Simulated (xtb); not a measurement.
xtb 6.7.1, GFN1-xTB: Cd(hfac)(nacnac)(dme), 53 atoms. The geometry is a generated start, not checked to be a minimum at this level.

| Item | Result |
|---|---|
| run flags | --grad |
| method | GFN1-xTB |
| --acc | 1 (default) |
| --etemp (K) | 300 (default) |
| basis functions | 164 |
| valence electrons | 166 |

Charge 0 and multiplicity 1 are set for this test and not shown to be the ground state.

One run each on 1 thread. Values of broydamp tried: 0.02, 0.05, 0.1, 0.2, 0.4 (default), 0.6, 0.8, 1.

Q: Predict the course of the SCC iterations along this series.

A: Fewest SCC iterations, within one of each other: 0.4 (default) with 11, 0.6 with 12. The count rises to 20 at 0.02. All converge to one solution.

| broydamp | SCC iterations | end |
|---|---|---|
| 0.02 | 20 | same solution |
| 0.05 | 17 | same solution |
| 0.1 | 15 | same solution |
| 0.2 | 13 | same solution |
| 0.4 (default) | 11 | same solution |
| 0.6 | 12 | same solution |
| 0.8 | 13 | same solution |
| 1 | 14 | same solution |
